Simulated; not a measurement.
An input for fcc Pt, six planes-slab alone, frozen as in the stack:

Input:
```yaml
crystal:
  lattice:
    - [2.724521038, 0.0, 0.0]
    - [-1.362260519, 2.359504432, 0.0]
    - [0.0, 0.0, 35.599]
  atoms:
    - { symbol: Pt, position: [0.333333333, 0.666666667, 0.249391722] }
    - { symbol: Pt, position: [0.666666667, 0.333333333, 0.315624357] }
    - { symbol: Pt, position: [0.0, 0.0, 0.380861011] }
    - { symbol: Pt, position: [0.333333333, 0.666666667, 0.446098475] }
    - { symbol: Pt, position: [0.666666667, 0.333333333, 0.511747669] }
    - { symbol: Pt, position: [0.0, 0.0, 0.578159543] }
  symmetry: { detect: true }
basis:
  ecutwfc: 420
  ecutrho_ratio: 4
  xc_grid: 2
kpoints:
  mp_grid: { grid: [18, 18, 1] }
hamiltonian:
  xc: pbe
  dispersion: d3bj
  pseudopotentials: { kind: paw }
scf:
  n_extra_bands: 21
  occupations: { method: fermi_dirac, width: 0.05 }
output:
  forces: true
  eigenvalues: true
efield:
  axis: 3
  dipole_correction: true
```

These are PBE+D3(BJ) (plane waves to 420 eV, PAW) values and carry that method's errors. Scalar-relativistic, without spin–orbit coupling. Its k-point mesh 18×18×1, Fermi–Dirac width 0.05 eV. A dipole correction is on.

**Question.** What does the end of the output print (band table and long remarks left out, numbers rounded to eight decimals)?

**Answer.** 
```
SCF converged after 10 iterations
Free energy (F): -75140.824719 eV
Harris-Foulkes:  -75140.824719 eV  (|F-HF|=3.26e-8)
Internal energy: -75140.742499 eV  (E = F + TS)
E sigma→0 (E₀):  -75140.783609 eV
Entropy (-TS):   -0.082219 eV (-13.703 meV/atom)
Fermi energy:    5.740097 eV
Dipole field:    D = -0.000188 V/Å  (p = -0.000237 e·Å, saw-weighted, corrected)
Work function:   Φ+ = 5.7522 eV   Φ− = 5.7455 eV
Levels:          The Fermi level and band energies are counted from a zero that moves with the ramp; work functions are not
--- Per-component energies (eV) ---
  E_band       = -2656.501094
  E_kinetic    = 3827.110802
  E_local      = -371191.679707  (includes V_loc(G=0)·N_el)
  E_nonlocal   = 1199.464775
  E_hartree    = 183528.483934
  E_xc         = -1570.488136
  E_vxc        = -1816.662334  (∫ρ·V_xc dr)
  E_paw        = -56724.363169  (= ΣΔE_a)
  E_vpaw       = -1731.642605  (= ΣTr[D̂ρ^β])
  E_aug_tail   = 0.001153  (compensation charges beyond the density's cutoff)
  E_efield     = 0.000000  (sawtooth field / dipole correction)
  E_vefield    = -0.000093  (∫n·V_field dr)
  E_ewald      = 165794.633742
  E_disp       = -3.905892  (pairwise vdW)
  E_smearing   = -0.082219  (= −TS)
  E_closure    = 0.000000  (closes the sum)
  Σ components = -75140.824719   (vs F -75140.824719, Δ=0.00e0)
--- Forces (eV/Å), atoms counted from 1 ---
  atom   1  Pt     0.00000000    0.00000000     0.00904757
  atom   2  Pt    0.00000000    0.00000000    -0.01345096
  atom   3  Pt     0.00000000     0.00000000     0.06535131
  atom   4  Pt     0.00000000     0.00000000     0.02728608
  atom   5  Pt    0.00000000     0.00000000    -0.04045044
  atom   6  Pt     0.00000000     0.00000000    -0.04778826
  max |Σ_I F_I| component: 4.70e-6 eV/Å
```

Cost: roughly 50 core-seconds.
